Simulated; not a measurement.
## BaS, response to strain

Base system: BaS in the rock salt structure (space group Fm-3m, No. 225; a = 6.429 Å). Axes: x, y, z lie along the cube axes.

Strains are applied to the cell and any free atomic positions relax.

Method: PBE (plane waves to 420 eV, PAW, without spin-orbit coupling).

Notes on the quantities. energy relative to the base: free energy F.

| case | smallest direct gap | energy relative to the base | band gap |
|---|---|---|---|
| base | 2.35 eV | 0 meV/atom | 2.23 eV |
| tensor shear ε_xy = +0.29 % | 2.34 eV | +0.1 meV/atom | 2.23 eV |
| tensor shear ε_xy = +0.86 % | 2.33 eV | ? | 2.21 eV |
| tensor shear ε_xy = +1.71 % | 2.30 eV | +2.3 meV/atom | 2.19 eV |
| tensor shear ε_xy = +1.14 % | 2.32 eV | +1.0 meV/atom | 2.20 eV |
| tensor shear ε_xy = +0.57 % | 2.33 eV | +0.3 meV/atom | ? |
| tensor shear ε_xy = +1.43 % | 2.31 eV | ? | 2.20 eV |
| tensor shear ε_xy = +2.00 % | 2.29 eV | +3.1 meV/atom | 2.18 eV |

Task: Complete the table.

Result: 
- tensor shear ε_xy = +0.86 %, energy relative to the base: +0.6 meV/atom
- tensor shear ε_xy = +0.57 %, band gap: 2.22 eV
- tensor shear ε_xy = +1.43 %, energy relative to the base: +1.6 meV/atom

Stability against distortions was not tested.

The program is a quantum-chemistry and plane-wave code.
